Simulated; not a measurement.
Start from ZrN in the rock salt structure (space group Fm-3m, No. 225).

```yaml
crystal:
  lattice:
    - [0.00000, 2.27612, 2.27612]
    - [2.27612, 0.00000, 2.27612]
    - [2.27612, 2.27612, 0.00000]
  atoms:
    - { symbol: N, position: [0.00000, 0.00000, 0.00000] }
    - { symbol: Zr, position: [0.50000, 0.50000, 0.50000] }
```

Cartesian axes are those of the cell as printed.

Method: PBEsol (PAW; 420 eV plane waves; no spin-orbit coupling).

Strains are applied to the cell and any free atomic positions relax; under biaxial strain the out-of-plane vector relaxes too.

One change was made to it. Results:

The energy goes up by 9.6 meV/atom; the pressure (mean of the normal stresses, compression positive) goes from zero to -0.9 GPa.

Problem. Which of these changes matches the shifts?
A. biaxial strain +0.84 %, plane normal [001], relaxed out of plane
B. isotropic strain +1.47 %
C. isotropic strain −4.79 %
D. strain tensor (xx, yy, zz, yz, xz, xy) = (−0.88, +1.76, −0.38, +0.76, +0.37, −1.01) %

Solution. D, strain tensor (xx, yy, zz, yz, xz, xy) = (−0.88, +1.76, −0.38, +0.76, +0.37, −1.01) %. For comparison, the energy relative to the base in the other runs: isotropic strain −4.79 % gives +0.240 eV/atom; isotropic strain +1.47 % gives +18 meV/atom; biaxial strain +0.84 %, plane normal [001], relaxed out of plane gives +3.2 meV/atom.

Without a gap, meshes like the base's 18×18×18 leave anisotropic stresses uncertain by several tenths of a GPa, and small strain energies with them. Whether these cells are dynamically stable was not tested. The final runs are not spin-polarised. An odd electron count without spin: ZrN.
